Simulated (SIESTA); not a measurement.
A self-consistent single point of zinc-blende AlN, not the stable wurtzite form (R3m with one atom displaced, 2 atoms in the cell), with SIESTA.

Method of the run: GGA PBEsol, numerical atomic orbitals DZP, PseudoDojo PBEsol standard norm-conserving potentials (rewritten from UPF to PSML) run with SIESTA.

```
AlN
1.0
    0.00000     2.20095     2.20095
    2.20095     0.00000     2.20095
    2.20095     2.20095     0.00000
Al N
1 1
Cartesian
  0.02887   0.02887   0.02887
  1.10048   1.10048   1.10048
```

Reference input (self-consistent single point, DFT, GGA PBEsol, numerical atomic orbitals DZP, PseudoDojo PBEsol standard norm-conserving potentials (rewritten from UPF to PSML)): XC.functional = GGA; XC.authors = PBEsol; potentials = PseudoDojo PBEsol standard; PAO.BasisSize = DZP; PAO.EnergyShift = 0.01 Ry; MeshCutoff = 300 Ry; kgrid.MonkhorstPack = 7 7 7; OccupationFunction = FD; ElectronicTemperature = 50 meV; MaxSCFIterations = 150; SCF.Mixer.Method = Broyden; SCF.Mixer.Weight = 0.2. This run's input differs from it in these lines:

```diff
@@ -28,5 +28,5 @@
 %block kgrid.MonkhorstPack
-    7   0   0  0.0
-    0   7   0  0.0
-    0   0   7  0.0
+    5   0   0  0.0
+    0   5   0  0.0
+    0   0   5  0.0
 %endblock kgrid.MonkhorstPack
```

Log, with long lists cut:

```
        iscf     Eharris(eV)        E_KS(eV)     FreeEng(eV)     dDmax    Ef(eV) dHmax(eV)
   scf:    1     -338.968734     -345.026869     -345.026869  1.590662 -6.152608  7.309626
   scf:    2     -347.546340     -346.450057     -346.450057  0.052099 -5.479029  3.426758
   scf:    3     -346.978644     -346.844270     -346.844270  0.047140 -4.912609  0.070094
   scf:    4     -346.845073     -346.844691     -346.844691  0.004144 -4.908537  0.057680
   scf:    5     -346.845350     -346.845037     -346.845037  0.010165 -4.887025  0.004365
   [... 2 lines left out ...]
   scf:    8     -346.845043     -346.845043     -346.845043  0.000123 -4.885690  0.000361
   scf:    9     -346.845043     -346.845043     -346.845043  0.000044 -4.885667  0.000201
   scf:   10     -346.845043     -346.845043     -346.845043  0.000018 -4.885674  0.000161
   scf:   11     -346.845043     -346.845043     -346.845043  0.000010 -4.885683  0.000131
SCF Convergence by DM+H criterion
max |DM_out - DM_in|         :     0.0000097254
max |H_out - H_in|      (eV) :     0.0001307817
SCF cycle converged after 11 iterations

Using DM_out to compute the final energy and forces

siesta: E_KS(eV) =             -346.8450

siesta: E_KS - E_eggbox =      -346.8450

siesta: Atomic forces (eV/Ang):
     1   -0.460509   -0.460509   -0.460509
     2    0.460586    0.460586    0.460586
   Tot    0.000077    0.000077    0.000077
   Max    0.460586
   Res    0.460547    sqrt( Sum f_i^2 / 3N )
   Max    0.460586    constrained

Stress tensor Voigt[x,y,z,yz,xz,xy] (kbar):       10.66       10.66       10.66      -22.49      -22.49      -22.49
(Free)E + p*V (eV/cell)     -346.9869
Target enthalpy (eV/cell)     -346.8450

siesta: Program's energy decomposition (eV):
siesta: FreeEng =      -346.845043

   [... lines left out ...]
siesta: Cell volume =         21.323600 Ang**3
siesta:         -10.66077695        -47.74249350  kBar
   [... lines left out ...]
               2s      2s      2py     2pz     2px     2py     2pz     2px
               3Pdxy   3Pdyz   3Pdz2   3Pdxz   3Pdx2-y2
   2  5.083   1.299   0.152   0.812   0.812   0.812   0.393   0.393   0.393
              0.003   0.003   0.003   0.003   0.003

mulliken: Qtot =        8.000

Mulliken Atomic Populations:
Atom #   charge [q] valence [e]  Species
     1     0.083433    2.916567  Al
     2    -0.083433    5.083433  N
 Total    -0.000000
```

The run converged in 11 iterations. Against the reference run the free energy rises by 3.4 meV/atom, the pressure hardly changes (-0.97 to -1.07 GPa), the largest force moves little (0.796 to 0.798 eV/Å) and the gap on the mesh goes from 3.399 to 3.673 eV.

The starting cell has typed, rounded lattice constants, without a prior relaxation at this level. Its lattice was rescaled by up to half a per cent. One atom was moved a little off its site on purpose. Values carry the incompleteness of an atom-centred basis. Another mesh or the band path of this cell gives a smaller gap, so this value is not converged in the mesh.
